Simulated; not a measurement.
The work function (top / bottom face where they differ) in a series of structures.

Cell A: a slab of Ru (hcp, P6₃/mmc) cut along (0001), 40 atoms, hexagonal cell of 8.17 Å (57.7 Å²), symmetry P3 within 0.02 Å, 8.9 Å thick under 16 Å of vacuum, in-plane vectors held at the crystal's; planes from bottom to top: Ru9 × 4 | CH3; added, foreign or displaced atoms, above the top plane: CH3 bound through C to 1 Ru at 2.14 Å; spin state with PBE: run without spin, k-point mesh 5×5×1.
```yaml
crystal:
  lattice:
    - [8.16581, 0.00000, 0.00000]
    - [4.08290, 7.07180, 0.00000]
    - [0.00000, 0.00000, 24.96487]
  atoms:
    - { symbol: Ru, position: [0.88914, 0.22171, 0.32374] }
    - { symbol: Ru, position: [0.22239, 0.22238, 0.32374] }
    - { symbol: Ru, position: [0.55523, 0.22239, 0.32374] }
    - { symbol: Ru, position: [0.88921, 0.55539, 0.32373] }
    - { symbol: Ru, position: [0.22238, 0.55523, 0.32374] }
    - { symbol: Ru, position: [0.55539, 0.55539, 0.32373] }
    - { symbol: Ru, position: [0.88915, 0.88914, 0.32374] }
    - { symbol: Ru, position: [0.22171, 0.88915, 0.32374] }
    - { symbol: Ru, position: [0.55539, 0.88921, 0.32373] }
    - { symbol: Ru, position: [0.00000, 0.00000, 0.40673] }
    - { symbol: Ru, position: [0.33308, 0.00028, 0.40689] }
    - { symbol: Ru, position: [0.66664, 0.00028, 0.40689] }
    - { symbol: Ru, position: [0.00028, 0.33308, 0.40689] }
    - { symbol: Ru, position: [0.33333, 0.33333, 0.40695] }
    - { symbol: Ru, position: [0.66664, 0.33308, 0.40689] }
    - { symbol: Ru, position: [0.00028, 0.66664, 0.40689] }
    - { symbol: Ru, position: [0.33308, 0.66664, 0.40689] }
    - { symbol: Ru, position: [0.66667, 0.66667, 0.40668] }
    - { symbol: Ru, position: [0.88864, 0.22272, 0.49372] }
    - { symbol: Ru, position: [0.22263, 0.22265, 0.49311] }
    - { symbol: Ru, position: [0.55472, 0.22263, 0.49311] }
    - { symbol: Ru, position: [0.88889, 0.55555, 0.49304] }
    - { symbol: Ru, position: [0.22265, 0.55472, 0.49311] }
    - { symbol: Ru, position: [0.55555, 0.55556, 0.49304] }
    - { symbol: Ru, position: [0.88864, 0.88864, 0.49372] }
    - { symbol: Ru, position: [0.22272, 0.88864, 0.49372] }
    - { symbol: Ru, position: [0.55556, 0.88889, 0.49304] }
    - { symbol: Ru, position: [0.00000, 0.00000, 0.57599] }
    - { symbol: Ru, position: [0.33317, 0.99756, 0.57613] }
    - { symbol: Ru, position: [0.66927, 0.99753, 0.57612] }
    - { symbol: Ru, position: [0.99753, 0.33320, 0.57612] }
    - { symbol: Ru, position: [0.33333, 0.33333, 0.57869] }
    - { symbol: Ru, position: [0.66928, 0.33317, 0.57613] }
    - { symbol: Ru, position: [0.99756, 0.66928, 0.57613] }
    - { symbol: Ru, position: [0.33320, 0.66927, 0.57612] }
    - { symbol: Ru, position: [0.66667, 0.66667, 0.57640] }
    - { symbol: C, position: [0.33333, 0.33333, 0.66452] }
    - { symbol: H, position: [0.41045, 0.40213, 0.67970] }
    - { symbol: H, position: [0.18742, 0.41045, 0.67970] }
    - { symbol: H, position: [0.40213, 0.18742, 0.67970] }
```

Cell B: a slab of Ru (hcp, P6₃/mmc) cut along (0001), 40 atoms, hexagonal cell of 8.17 Å (57.7 Å²), symmetry P3m1 within 0.02 Å, 8.5 Å thick under 16 Å of vacuum, in-plane vectors held at the crystal's; planes from bottom to top: Ru9 × 4 | CH3; added, foreign or displaced atoms, above the top plane: CH3 bound through C to 3 Ru at 2.29 Å; spin state with PBE: run without spin, k-point mesh 5×5×1.
```yaml
crystal:
  lattice:
    - [8.16581, 0.00000, 0.00000]
    - [4.08290, 7.07180, 0.00000]
    - [0.00000, 0.00000, 24.51084]
  atoms:
    - { symbol: Ru, position: [0.88859, 0.22235, 0.32962] }
    - { symbol: Ru, position: [0.22235, 0.22240, 0.32962] }
    - { symbol: Ru, position: [0.55562, 0.22214, 0.32976] }
    - { symbol: Ru, position: [0.88930, 0.55480, 0.32978] }
    - { symbol: Ru, position: [0.22214, 0.55556, 0.32976] }
    - { symbol: Ru, position: [0.55556, 0.55562, 0.32976] }
    - { symbol: Ru, position: [0.88924, 0.88930, 0.32978] }
    - { symbol: Ru, position: [0.22240, 0.88859, 0.32962] }
    - { symbol: Ru, position: [0.55480, 0.88924, 0.32978] }
    - { symbol: Ru, position: [0.99997, 0.99998, 0.41407] }
    - { symbol: Ru, position: [0.33338, 0.99997, 0.41407] }
    - { symbol: Ru, position: [0.66654, 0.00026, 0.41430] }
    - { symbol: Ru, position: [0.99998, 0.33338, 0.41407] }
    - { symbol: Ru, position: [0.33320, 0.33320, 0.41456] }
    - { symbol: Ru, position: [0.66694, 0.33320, 0.41456] }
    - { symbol: Ru, position: [0.00026, 0.66653, 0.41430] }
    - { symbol: Ru, position: [0.33320, 0.66694, 0.41456] }
    - { symbol: Ru, position: [0.66653, 0.66654, 0.41430] }
    - { symbol: Ru, position: [0.89003, 0.22166, 0.50221] }
    - { symbol: Ru, position: [0.22166, 0.22164, 0.50221] }
    - { symbol: Ru, position: [0.55570, 0.22194, 0.50233] }
    - { symbol: Ru, position: [0.88935, 0.55461, 0.50226] }
    - { symbol: Ru, position: [0.22194, 0.55569, 0.50233] }
    - { symbol: Ru, position: [0.55569, 0.55570, 0.50233] }
    - { symbol: Ru, position: [0.88937, 0.88935, 0.50226] }
    - { symbol: Ru, position: [0.22164, 0.89003, 0.50221] }
    - { symbol: Ru, position: [0.55461, 0.88937, 0.50226] }
    - { symbol: Ru, position: [0.99994, 0.99986, 0.58678] }
    - { symbol: Ru, position: [0.33354, 0.99994, 0.58678] }
    - { symbol: Ru, position: [0.66922, 0.99496, 0.58661] }
    - { symbol: Ru, position: [0.99986, 0.33354, 0.58678] }
    - { symbol: Ru, position: [0.33442, 0.33431, 0.58818] }
    - { symbol: Ru, position: [0.66461, 0.33442, 0.58818] }
    - { symbol: Ru, position: [0.99496, 0.66915, 0.58661] }
    - { symbol: Ru, position: [0.33431, 0.66461, 0.58818] }
    - { symbol: Ru, position: [0.66915, 0.66922, 0.58661] }
    - { symbol: C, position: [0.44444, 0.44444, 0.65694] }
    - { symbol: H, position: [0.59070, 0.37050, 0.67475] }
    - { symbol: H, position: [0.37214, 0.59070, 0.67475] }
    - { symbol: H, position: [0.37050, 0.37214, 0.67475] }
```

Computed with an electronic-structure code (plane waves, PAW), the program's default PAW set, cutoff 420 eV, 500 eV for r2SCAN. The structures are at rest with PBE, within the held lattices; other levels are single points on them. Neutral cells; Fermi-Dirac smearing of at most 0.10 eV in the solids, energies taken to zero width. The lattices are those relaxed with PBE, so at other levels the solids can be strained, which adds to the spread. Larger cells are relaxed from a start prepared with the learned potential CHGNet, on a coarser mesh till forces fall under 0.03 eV/Å, which some starts already meet. No structure search was made; lower ones may exist. No correction for cell size. Spin-orbit coupling is left out. A dispersion term ran beside these levels; it doesn't touch the electrons. Vacuum level less Fermi level; the slabs are metallic.

Task: Give the work function (top / bottom face where they differ) (eV) at the level PBE, cell by cell.

Result: 
| cell | PBE |
|---|---|
| A | 4.82 / 4.99 |
| B | 4.40 / 5.00 |

With PBE the top face's value of A exceeds that of B by 0.42 eV.

Task: How do the other levels compare?

Result: 
```tsv
cell	r2SCAN
A	4.83 / 4.99
B	4.40 / 5.00
```

With r2SCAN the top face's value of A exceeds that of B by 0.43 eV.

The program is a first-principles code.
